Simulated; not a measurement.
Base system: Li₂S in the anti-fluorite structure (space group Fm-3m, No. 225; a = 5.6549 Å). Axes: x, y, z lie along the cube axes.

All numbers come from plane-wave PAW DFT at the PBEsol level (unnamed code 420 eV), without spin-orbit coupling.

Before the change:

The valley order is X along ⟨100⟩ 3.20 eV; Γ 4.21 eV. The shortest interatomic distance is 2.449 Å. The valence-band top at Γ comes out as 0.00, 0.00, 0.00 eV.

Perturbation: tensor shear ε_xy = +0.29 % (engineering shear γ = 0.0058), atoms relaxed at fixed cell.

Estimate the effect on the valley order.

The valley order (the lowest conduction-band minima on the path, energy above the VBM, named in the base's zone) becomes X along [001] 3.19 eV; X along [100] 3.19 eV; Γ 4.20 eV (base: X along ⟨100⟩ 3.20 eV; Γ 4.21 eV).

Estimate the effect on the shortest interatomic distance.

The shortest interatomic distance shrinks by 0.004 Å (2.449 Å → 2.445 Å).

What happens to the valence-band top at Γ?

The valence-band top at Γ (three highest levels, from the VBM) changes from 0.00, 0.00, 0.00 eV to 0.00, -0.01, -0.02 eV.

The levels and masses belong to the bands next to the band gap. The cells carry an imposed strain or load. Whether these cells are dynamically stable was not tested.
